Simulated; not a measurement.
Consider Al in the fcc (Cu type) structure (space group Fm-3m, No. 225; relaxed with 0.1 eV smearing).

```yaml
crystal:
  lattice:
    - [0.00000, 1.99683, 1.99683]
    - [1.99683, 0.00000, 1.99683]
    - [1.99683, 1.99683, 0.00000]
  atoms:
    - { symbol: Al, position: [0.00000, 0.00000, 0.00000] }
```

Cartesian axes are those of the cell as printed.

All numbers come from r2SCAN (plane waves to 500 eV, PAW, without spin-orbit coupling).

Base values:

* **Shortest interatomic distance**: 282.4 pm
* **Pressure**: 0.0 GPa

The change: tensor shear ε_xy = +1.14 % (engineering shear γ = 0.0228), atoms relaxed at fixed cell.

**Question.** How does this affect the shortest interatomic distance, energy relative to the base and pressure?

**Answer.** The shortest interatomic distance drops by 3.2 pm to 279.2 pm; the energy grows by 1.1 meV/atom; the pressure (mean of the normal stresses, compression positive) hardly moves (0.0 GPa against 0.1 GPa).

The cells carry an imposed strain or load. Whether these cells are dynamically stable was not tested.

The program is an electronic-structure code.
